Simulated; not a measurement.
**O on the 1x1 (100) surface of rock-salt MgO (cut with top plane Mg + O), one in a 1x1 cell, started at the site 'hollow Mg-Mg-O-O'**

Host crystal: rock-salt MgO, with a band gap (PBE, scalar-relativistic without spin-orbit coupling).

These are PBE (plane waves to 420 eV, PAW) values and carry that method's errors.

Set-up: 9 atoms, 6.4 Å thick at the start under the adsorbate (thin: gaps and levels are the slab's own); mesh 6x6x1; 0.01 eV smearing; dipole correction on; 4 atoms held, the rest relaxed; start symmetry kept, larger cells not searched; spin-polarised, ending with about 2.0 μB a cell; orders that need a larger cell were not tried, no spin-orbit, no U, no dispersion correction. At the end it is bonded to 2 Mg. In PBE this state lies 0.68 eV over the lowest of the starts that converged ('top O', where the adsorbate paired with a surface O atom).

adsorption energy against ½ O2(g): 1.99 eV
gap of the slab on its k-mesh: 0.52 eV
highest filled level below the top vacuum level: 7.63 eV
change of the step from the bottom to the top vacuum level, against the clean slab: 2.86 eV
energy released by relaxation: 0.39 eV
height of the binding atom over the mean of the host atoms within 0.3 Å of the top one: 1.559 Å
magnetic moment of the cell: 2.00 μB
nearest host atoms of the binding atom: Mg at 2.07 Å, O at 2.27 Å, O at 4.04 Å
largest move of a host atom: 0.24 Å
cost: about 110 core-seconds (a rough figure)

A negative adsorption energy means that the adsorbate is more stable on the surface than in its reference.
